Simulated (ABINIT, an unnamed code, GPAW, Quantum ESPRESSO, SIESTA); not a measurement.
ZnO (P6_3mc, 4 atoms in the cell) computed with different codes at matched settings

Self-consistent single point.

```
ZnO
1.0
    3.16451     0.00000     0.00000
   -1.58225     2.74055     0.00000
    0.00000     0.00000     5.10456
Zn O
2 2
Direct
  0.66667   0.33333   0.50059
  0.33333   0.66667   0.00059
  0.66667   0.33333   0.87972
  0.33333   0.66667   0.37972
```

Shared settings, as the unnamed code writes them: kpoints.mp_grid.grid = 2 2 1; scf.occupations.method = fixed. Potentials and cutoffs stand in the table.

```json
[
 {"code": "unnamed code", "model": "PBE, default PAW files", "pressure (GPa)": "15.57", "largest force (eV/Å)": "0.018", "gap on the mesh (eV)": "0.830", "cutoff": "420 eV"},
 {"code": "GPAW", "model": "PBE, GPAW PAW datasets PBE (gpaw-data 1.0.1)", "pressure (GPa)": "–", "largest force (eV/Å)": "0.015", "gap on the mesh (eV)": "–", "cutoff": "950 eV"},
 {"code": "ABINIT", "model": "PBE, PAW (JTH v2.0 PBE PAW)", "pressure (GPa)": "15.62", "largest force (eV/Å)": "0.018", "gap on the mesh (eV)": "–", "cutoff": "816 eV"},
 {"code": "Quantum ESPRESSO", "model": "PBE, PSlibrary PAW (PBE) pseudopotentials", "pressure (GPa)": "15.11", "largest force (eV/Å)": "0.018", "gap on the mesh (eV)": "0.810", "cutoff": "55 Ry"},
 {"code": "SIESTA", "model": "GGA PBE, numerical atomic orbitals DZP, PseudoDojo PBE standard norm-conserving potentials (rewritten from UPF to PSML)", "pressure (GPa)": "10.31", "largest force (eV/Å)": "0.056", "gap on the mesh (eV)": "1.193", "cutoff": "grid 350 Ry"}
]
```

A dash marks a value that a program does not give, or that is left out as unsure.

No gap is tabulated for GPAW and ABINIT: it is not read from that output, or partly filled or unconverged empty levels leave it unsure.

Gaps are read on the mesh.

The spread over the programs that give each value: pressure within 5.31 GPa; largest force within 0.041 eV/Å; gap on the mesh within 0.383 eV.

SIESTA uses small atom-centred bases, whose incompleteness enters pressures, forces and empty levels differently from a plane-wave cutoff. The unnamed code's pressure is given at a fixed set of plane waves, as the other plane-wave codes print theirs; with its correction for the finite basis it is 16.36 GPa (the shift of 0.79 GPa shows how far the cutoff is from converged). The pressure of GPAW is left out: its cutoff lies under the one at which its stress was checked. In the pressure, SIESTA (by 5.26) lies more than 1 GPa from the median of the plane-wave programs. In the gap, SIESTA (by 0.373) lies more than 0.12 eV from the median of the plane-wave programs.

On the base mesh (10 10 5) the same programs gave: the unnamed code pressure 16.85 GPa, gap on the mesh 0.896 eV; Quantum ESPRESSO pressure 16.38 GPa, gap on the mesh 0.875 eV; ABINIT pressure 16.89 GPa; SIESTA pressure 11.84 GPa, gap on the mesh 1.250 eV.

The values differ from the base mesh's, so the mesh still matters here: the table compares the programs at equal settings.

The starting cell comes from a database of computed structures (which also holds hypothetical and non-ambient phases and stackings), without a prior relaxation at this level. Its lattice was rescaled by a random factor within 2.5 % of one.

Left out of this page: CP2K (unsound by tests on forces, stress, charge or solver warnings); Elk (not drawn, or without a comparable value); FLEUR (with a known weakness of the program).

Keys are those of the unnamed code.
